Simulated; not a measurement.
Starting structure for the (11-22) surface of hcp Lu in its 1x1 cell, outermost plane spacing 1.48 Å in the ideal cut.

```yaml
crystal:
  lattice:
    - [6.07393, 0.00000, 0.00000]
    - [0.00000, 6.49233, 0.00000]
    - [0.00000, 0.00000, 26.50000]
  atoms:
    - { symbol: Lu, position: [0.33333, 0.82294, 0.30511] }
    - { symbol: Lu, position: [0.16667, 0.32294, 0.30511] }
    - { symbol: Lu, position: [0.83333, 0.96882, 0.36079] }
    - { symbol: Lu, position: [0.66667, 0.46882, 0.36079] }
    - { symbol: Lu, position: [0.33333, 0.11469, 0.41647] }
    - { symbol: Lu, position: [0.16667, 0.61469, 0.41647] }
    - { symbol: Lu, position: [0.83333, 0.26057, 0.47216] }
    - { symbol: Lu, position: [0.66667, 0.76057, 0.47216] }
    - { symbol: Lu, position: [0.33333, 0.40645, 0.52784] }
    - { symbol: Lu, position: [0.16667, 0.90645, 0.52784] }
    - { symbol: Lu, position: [0.83333, 0.55233, 0.58353] }
    - { symbol: Lu, position: [0.66667, 0.05233, 0.58353] }
    - { symbol: Lu, position: [0.33333, 0.69820, 0.63921] }
    - { symbol: Lu, position: [0.16667, 0.19820, 0.63921] }
    - { symbol: Lu, position: [0.83333, 0.84408, 0.69489] }
    - { symbol: Lu, position: [0.66667, 0.34408, 0.69489] }
```

Level of theory: PBE (plane waves to 420 eV, PAW).

Set-up: 16 atoms, 10.3 Å thick at the start (thin: gaps and levels are the slab's own); mesh 6x6x1; 0.1 eV smearing; dipole correction on; all atoms relaxed; start symmetry kept, larger cells not searched; no spin, no spin-orbit, no U.

Q: Which atoms move most when this structure relaxes, how far, and what energy is gained?

A: the energy falls by 0.17 eV. Moves over a fifth of the largest (Å, atoms counted from 1):

```csv
atom,Δx,Δy,Δz
Lu1,0.04,0.10,0.16
Lu2,-0.04,0.10,0.16
Lu15,0.04,-0.10,-0.16
Lu16,-0.04,-0.10,-0.16
Lu3,0.05,-0.01,0.05
Lu4,-0.05,-0.01,0.05
Lu13,0.05,0.01,-0.05
Lu14,-0.05,0.01,-0.05
```

Path of the relaxation:

```csv
step,E − E_final (eV),largest force component (eV/Å)
1,0.168,0.398
2,0.009,0.071
3,0.001,0.022
4,0.000,0.007
```
